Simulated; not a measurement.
Take Se (space group P3_121, No. 152; a = 4.039 Å, c = 5.120 Å, as relaxed with PBEsol; made of chains) as the base. PBEsol draws the chains much closer together than in real selenium, so the gaps below are not those of the real crystal. Axes: x lies along a and z along c of the hexagonal cell.

Now apply this change: tensor shear ε_xy = −3.02 % (engineering shear γ = -0.0604); the atoms relax in the strained cell.

Levels (PAW, earlier PAW set): PBEsol (420 eV, no spin-orbit coupling); r2SCAN (500 eV, scalar-relativistic without spin-orbit coupling); HSE06 (420 eV, scalar-relativistic without spin-orbit coupling); PBEsol+SOC (420 eV, with spin-orbit coupling).

One geometry, relaxed with PBEsol, under each level:

```tsv
level	band gap	lowest conduction level above the VBM at special points	electron mass	pressure
PBEsol	0.68 eV	X 0.69 eV; R₂ 1.14 eV; T₂ 1.20 eV; U₂ 1.21 eV	–	1.6 kbar
r2SCAN	(withheld)	(withheld)	(withheld)	(withheld)
HSE06	1.06 eV	X 1.37 eV; R₂ 1.80 eV; T₂ 1.90 eV; Γ 2.07 eV	–	–
PBEsol+SOC	0.58 eV	X 0.61 eV; R₂ 1.06 eV; T₂ 1.13 eV; U₂ 1.13 eV	0.29 mₑ along x, 0.47 mₑ along y, 0.22 mₑ along z (off the special points)	2.4 kbar
```

Q: Give the withheld r2SCAN results.

A: 
- r2SCAN, band gap: 0.91 eV
- r2SCAN, lowest conduction level above the VBM at special points: X 0.92 eV; R₂ 1.36 eV; T₂ 1.46 eV; U₂ 1.43 eV
- r2SCAN, electron mass: 0.31 mₑ along x, 0.50 mₑ along y, 0.22 mₑ along z (off the special points)
- r2SCAN, pressure: 20.1 kbar

Single points use the geometry relaxed with PBEsol. Their cutoffs differ, which shifts pressures a little. The hybrid gap comes from the SCF mesh plus the semilocal run's edge points and a few special points and is an upper bound. The spin-orbit shifts are approximate. Masses are band curvatures over ±0.01 Å⁻¹ around the edge. Whether these cells are dynamically stable was not tested. No dispersion term is included in the PBEsol runs. k-point labels follow each cell's own Brillouin zone.
